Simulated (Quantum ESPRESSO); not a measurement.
Quantum ESPRESSO run on MgCd2 (P1, 6 atoms in the cell): self-consistent single point.

Computed with LDA (PZ), GBRV 1.5 ultrasoft (LDA) pseudopotentials (plane waves; Quantum ESPRESSO).

```xyz
6
Lattice="5.4132 0.0000 0.0000 -2.7066 4.6879 0.0000 0.0000 0.0000 5.0079" Properties=species:S:1:pos:R:3 pbc="T T T"
Mg    -0.0582     3.1511     2.5080
Mg     2.6916     1.5114     2.5531
Cd     1.8425     3.0140    -0.0076
Cd    -0.9310     1.5633    -0.0179
Cd     1.7901     0.0963     0.0299
Cd     0.0783     0.0398     2.4464
```

Reference input (self-consistent single point, DFT, LDA (PZ), plane waves, GBRV 1.5 ultrasoft (LDA) pseudopotentials): ecutwfc = 40 Ry; ecutrho = 200 Ry; occupations = smearing; smearing = fd; degauss = 0.0036749 Ry; potentials = {Mg: mg_lda_v1.4.uspp.F.UPF, Cd: cd_lda_v1.uspp.F.UPF}; K_POINTS = automatic 4 4 4 0 0 0; conv_thr = 1e-10 Ry; mixing_beta = 0.5. This run's input differs from it in these lines:

```diff
@@ -14,5 +14,3 @@
   ecutrho = 200
-  occupations = 'smearing'
-  smearing = 'fd'
-  degauss = 0.0036749
+  occupations = 'tetrahedra'
 /
```

Log, with long lists cut:

```
     Self-consistent Calculation

     iteration #  1     ecut=    40.00 Ry     beta= 0.50

     negative rho (up, down):  7.713E-02 0.000E+00

     total energy              =    -708.01224222 Ry
     estimated scf accuracy    <       1.07252752 Ry

     iteration #  2     ecut=    40.00 Ry     beta= 0.50

     negative rho (up, down):  7.851E-02 0.000E+00

     total energy              =    -708.22701375 Ry
     estimated scf accuracy    <       0.03942197 Ry

     iteration #  3     ecut=    40.00 Ry     beta= 0.50
     c_bands:  1 eigenvalues not converged

     negative rho (up, down):  7.897E-02 0.000E+00

     total energy              =    -708.23047438 Ry
     estimated scf accuracy    <       0.00645804 Ry

   [... 6 blocks of this kind left out ...]

     iteration # 10     ecut=    40.00 Ry     beta= 0.50

     negative rho (up, down):  7.967E-02 0.000E+00

     total energy              =    -708.23120060 Ry
     estimated scf accuracy    <          6.5E-10 Ry

     iteration # 11     ecut=    40.00 Ry     beta= 0.50

     negative rho (up, down):  7.967E-02 0.000E+00
     End of self-consistent calculation

     the Fermi energy is     9.6577 ev

!    total energy              =    -708.23120060 Ry
     estimated scf accuracy    <          7.8E-11 Ry

     convergence has been achieved in  11 iterations

     negative rho (up, down):  7.967E-02 0.000E+00

     Forces acting on atoms (cartesian axes, Ry/au):

     atom    1 type  1   force =     0.00663856   -0.00545287    0.00035885
     atom    2 type  1   force =     0.00179764    0.00814785   -0.00410711
     atom    3 type  2   force =    -0.00150250    0.01361775    0.00155450
     atom    4 type  2   force =     0.00561324   -0.00348560    0.00101509
     atom    5 type  2   force =    -0.00312041   -0.00977101   -0.00267920
     atom    6 type  2   force =    -0.00942654   -0.00305613    0.00385787

     Total force =     0.024914     Total SCF correction =     0.000053

     negative rho (up, down):  7.967E-02 0.000E+00
          total   stress  (Ry/bohr**3)                   (kbar)     P=      -37.58
  -0.00035928   0.00000524   0.00000620          -52.85        0.77        0.91
   0.00000524  -0.00033517   0.00000562            0.77      -49.30        0.83
   0.00000620   0.00000562  -0.00007203            0.91        0.83      -10.60

   JOB DONE.
```

The run converged in 11 iterations. Against the reference run the free energy goes up by 8.6 meV/atom, the pressure goes from -3.48 to -3.76 GPa and the largest force goes from 0.423 to 0.355 eV/Å. Both runs use a coarse 4×4×4 k-mesh for a metal, and the two ways of integrating over it should come together as the mesh gets denser, so these shifts are no property of the material. Quantum ESPRESSO also warns that forces and stress aren't recommended with tetrahedra.

The starting cell comes from a database of computed structures (which also holds hypothetical and non-ambient phases and stackings), without a prior relaxation at this level. Its atoms were displaced at random from the sites of space group no. 189. With a pressure of about -4 GPa the cell is away from its equilibrium volume at this level.

Cost on one core of a shared machine: roughly 3 min.
